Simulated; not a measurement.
Consider AlP in the zinc blende structure (space group F-43m, No. 216; a = 5.479 Å). Axes: x, y, z lie along the cube axes.

All numbers come from r2SCAN (PAW; 500 eV plane waves; spin-orbit coupling left out).

Before the change:

```
Property                                     Value
-----------------------------  -------------------
Shortest interatomic distance              2.372 Å
Valence-band top at Γ          0.00, 0.00, 0.00 eV
```

One thing is altered: a pure shear with ε_xz = ε_zx = 0.0171, atoms relaxed at fixed cell.

Problem. Estimate the effect on the shortest interatomic distance and valence-band top at Γ.

Solution. The shortest interatomic distance drops by 0.011 Å (2.372 Å → 2.361 Å); the valence-band top at Γ (three highest levels, from the VBM) changes from 0.00, 0.00, 0.00 eV to 0.00, -0.16, -0.29 eV.

The levels and masses belong to the bands next to the band gap. The cells carry an imposed strain or load. No phonon test of stability was made.
